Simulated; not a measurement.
A working input for ErTe2 (P4/nmm, 6 atoms in the cell) (DFT, PBEsol, plane waves, default PAW files made with PBE):

Input:
```yaml
crystal:
  lattice:
    - [4.425220, 0.000000, 0.000000]
    - [0.000000, 4.425220, 0.000000]
    - [0.000000, 0.000000, 8.846540]
  atoms:
    - { symbol: Er, position_ang: [0.000000, 2.212610, 6.449482], spin: 3.0 }
    - { symbol: Er, position_ang: [2.212610, 0.000000, 2.397058], spin: 3.0 }
    - { symbol: Te, position_ang: [0.000000, 2.212610, 3.297282] }
    - { symbol: Te, position_ang: [2.212610, 0.000000, 5.549258] }
    - { symbol: Te, position_ang: [0.000000, 0.000000, 0.000000] }
    - { symbol: Te, position_ang: [2.212610, 2.212610, 0.000000] }
kpoints:
  mp_grid: { grid: [5, 5, 3] }
hamiltonian:
  xc: pbesol
  pseudopotentials: { kind: paw }
magnetization:
  spin_polarized: true
scf:
  occupations: { method: fermi_dirac, width: 0.136 }
output:
  forces: true
  eigenvalues: true
  stress: true
```

The run converged, with 29 iterations in all over 3 SCF loops: free energy E − TS (on the zero of these files) -51560.0522 eV; Fermi level (on the code's own zero) 11.38 eV; pressure -1.83 GPa; largest force (vector length) 0.389 eV/Å; size of the cell's spin moment 5.14 μB. Each of these slips is then made, one at a time:

(1)
```diff
+  max_iter: 3
```

(2)
```diff
+  convergence: { dr2_threshold: 1.0e-01 eV }
```

(3)
```diff
-    - { symbol: Er, position_ang: [0.000000, 2.212610, 6.449482], spin: 3.0 }
-    - { symbol: Er, position_ang: [2.212610, 0.000000, 2.397058], spin: 3.0 }
-    - { symbol: Te, position_ang: [0.000000, 2.212610, 3.297282] }
-    - { symbol: Te, position_ang: [2.212610, 0.000000, 5.549258] }
+    - { symbol: Er, position_ang: [0.000000, 0.500001, 0.729043], spin: 3.0 }
+    - { symbol: Er, position_ang: [0.500001, 0.000000, 0.270961], spin: 3.0 }
+    - { symbol: Te, position_ang: [0.000000, 0.500001, 0.372722] }
+    - { symbol: Te, position_ang: [0.500001, 0.000000, 0.627282] }
-    - { symbol: Te, position_ang: [2.212610, 2.212610, 0.000000] }
+    - { symbol: Te, position_ang: [0.500001, 0.500001, 0.000000] }
```

Predict the outcome of each change.


(1) An iteration limit that is too low. The run ended unconverged after 3 iterations.
```
did not converge after 3 iterations: dr2 = 2.44e0 (threshold 1.00e-7), under the density mixer `msr1`, which `scf.mixing.algorithm: auto` chose by the deck's other keys (type `scf.mixing.algorithm: msr1` to keep it); raise `scf.max_iter`, which need not help a stalled SCF, or adjust the mixing (`scf.mixing`) or, under a smearing, its width (`scf.oc [...]
```

(2) A convergence threshold that is too loose. The run converged in 18 iterations without an error; against the sound input the free energy rises by 9.0 meV/atom, the pressure moves little (-1.83 to -1.88 GPa), the largest force moves little (0.389 to 0.394 eV/Å) and the size of the net moment stays at 0.86 μB/atom. The rise in energy is mostly a difference of electronic state, not leftover SCF error: the loose run ended at about the energy of the first solution, which the sound run left for a lower state.

(3) Fractional and Cartesian coordinates mixed up. The program stopped before any SCF iteration.
```
SCF: the overlap matrix is not positive definite, so this SCF or pass stopped before solving anything: energies and bands computed with it would not be physical. With PAW pseudopotential files every eigenvalue of that matrix must be above 0; at 24 of 24 k-points the lowest is not, and the worst, at k-point 0 (counted from zero), is -1.0e-1 (as comp [...]
```

The starting cell comes from a database of computed structures (which also holds hypothetical and non-ambient phases and stackings), without a prior relaxation at this level. The program's own search went on from the first solution to a lower state. The f electrons are in the valence without U or exact exchange, which can misplace them near the Fermi level. Spin-orbit terms, which matter for f shells, are left out. The program's pressure includes its estimate of the finite-basis (Pulay) stress.

Left out of this page: 4 runs of the series with a known weakness of the program.
